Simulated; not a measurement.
Take AlNi in the CsCl type structure (space group Pm-3m, No. 221) as the base.

```yaml
crystal:
  lattice:
    - [2.89304, 0.00000, 0.00000]
    - [0.00000, 2.89304, 0.00000]
    - [0.00000, 0.00000, 2.89304]
  atoms:
    - { symbol: Al, position: [0.00000, 0.00000, 0.00000] }
    - { symbol: Ni, position: [0.50000, 0.50000, 0.50000] }
```

The values are results of plane-wave PAW DFT at the PBE level (unnamed code 420 eV), no spin-orbit coupling, not measurements.

One change was made to it. Results:

```tsv
quantity	base	after
density	5.88 g/cm³	5.98 g/cm³
shortest interatomic distance	2.505 Å	2.490 Å
```

### Question
What was done to the base?
A. 3 GPa
B. −2 GPa
C. −1 GPa
D. 5 GPa
E. 0.3 GPa

### Answer
A, 3 GPa. For comparison, the density in the other runs: 0.3 GPa gives 5.89 g/cm³; 5 GPa gives 6.05 g/cm³; −1 GPa gives 5.84 g/cm³; −2 GPa gives 5.80 g/cm³.

Each relaxation kept the symmetry of its starting cell; stability was not tested. In one run the seeded moments were lost during the SCF. No spin polarisation for AlNi.
